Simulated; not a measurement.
## Point defects in ZnInGaO4

Base system: a 21-atom supercell of ZnInGaO4 (space group R3m, No. 160) at its relaxed geometry. It is an ordered model with Ga and Zn in separate layers; in the real crystal they share one kind of site at random.

```xyz
21
Lattice="1.6574 0.9569 8.5837 -4.9721 2.8707 0.0000 0.0000 -5.7413 0.0000" Properties=species:S:1:pos:R:3 pbc="T T T"
In     0.0000    -1.9138     8.5078
In    -1.6574     0.9569     8.5078
In    -3.3148    -1.9138     8.5078
Ga    -1.6574    -2.8707     5.4816
Ga    -3.3148     0.0000     5.4816
Ga     0.0000     0.0000     5.4816
Zn     0.0000    -1.9138     2.9522
Zn    -1.6574     0.9569     2.9522
Zn    -3.3148    -1.9138     2.9522
O     -1.6574    -2.8707     3.5090
O     -3.3148     0.0000     3.5090
O      0.0000     0.0000     3.5090
O      0.0000    -1.9138     5.4635
O     -1.6574     0.9569     5.4635
O     -3.3148    -1.9138     5.4635
O     -1.6574    -2.8707     7.4358
O     -3.3148     0.0000     7.4358
O      0.0000     0.0000     7.4358
O      0.0000    -1.9138     0.9848
O     -1.6574     0.9569     0.9848
O     -3.3148    -1.9138     0.9848
```

One neutral defect a cell, atoms relaxed at fixed cell.

Calculations: PBEsol, PAW, 420 eV (without spin-orbit coupling).

| case | gap of the supercell | total moment of the cell | largest displacement of a host atom from its site in the perfect cell | pressure |
|---|---|---|---|---|
| perfect supercell | 1.17 eV | – | – | 0.0 GPa |
| Sc on a In site | 1.61 eV | 0.0 μB | 0.06 Å | -1.9 GPa |
| Ga interstitial (started 2.08 Å from the nearest host atom), symmetric start | zero | 0.0 μB | 0.29 Å | 14.3 GPa |
| O interstitial (started 2.14 Å from the nearest host atom), symmetric start | zero | 2.0 μB | 0.44 Å | 5.2 GPa |

Other magnetic states of the defect cells were not ruled out. In so small a cell the defect repeats every few ångströms: this is an ordered compound, not a dilute defect. The mesh was chosen for an insulator and is coarse for the two gapless cases. Defects with a symmetric start kept the site's symmetry and may sit on a saddle; the others started slightly shaken. Starting moments died away, wholly or in part, for Sc on a In site and Ga interstitial (started 2.08 Å from the nearest host atom); another magnetic solution may exist. Gaps under 0.05 eV, about the width of the smearing, are given as zero.
